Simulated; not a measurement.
Take Li$_{2}$S in the anti-fluorite structure (space group Fm-3m, No. 225; a = 5.655 Å) as the base. Axes: x, y, z lie along the cube axes.

Calculations: PBEsol (PAW; 420 eV plane waves; spin-orbit coupling left out).

Perturbation: a pure shear with ε_xy = ε_yx = 0.0086, atoms relaxed at fixed cell.

Problem. Predict the stress tensor and what it implies for the stiffness.

Solution. Stress of the strained cell less that of the base (GPa, compression positive):
```
   0.01   -0.59    0.00
  -0.59    0.01    0.00
   0.00    0.00    0.01
```

Then −Δσ/γ with γ = 2ε = 0.0172 gives relaxed-ion elastic constants: C66 ≈ 34 GPa.

Whether these cells are dynamically stable was not tested.
